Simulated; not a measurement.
**A computed series for Ti2O3: pressure series**

Take Ti$_{2}$O$_{3}$ (space group P2_1/m, No. 11; a = 4.992 Å, b = 2.928 Å, c = 7.562 Å, α = γ = 90.00°, β = 104.28°; a cell from a computed database, its experimental status unchecked) as the base.

Cell and atoms are relaxed at each pressure.

The values are results of PBEsol, PAW, 420 eV (no spin-orbit coupling), not measurements.

Notes on the quantities. enthalpy: H = E + PV relative to the base's energy.

| variant | volume per atom | enthalpy |
|---|---|---|
| base | 10.71 Å³ | – |
| pressure −2 GPa | 10.92 Å³ | -0.14 eV/atom |
| pressure −1 GPa | 10.81 Å³ | -0.07 eV/atom |
| pressure 0.3 GPa | 10.68 Å³ | +0.02 eV/atom |
| pressure 0.7 GPa | 10.64 Å³ | +0.05 eV/atom |
| pressure 1.5 GPa | 10.57 Å³ | +0.10 eV/atom |
| pressure 3 GPa | 10.43 Å³ | +0.20 eV/atom |
| pressure 5 GPa | 10.26 Å³ | +0.33 eV/atom |
| pressure 7.5 GPa | 10.07 Å³ | +0.49 eV/atom |
| pressure 10 GPa | 9.91 Å³ | +0.64 eV/atom |

Load acts through the strain it causes; cell and atoms are relaxed under it. Stability against distortions was not tested. Competing high-pressure phases were not computed. No Hubbard U is applied, and correlation can decide whether such a compound is a metal. All final runs are without spin polarisation.
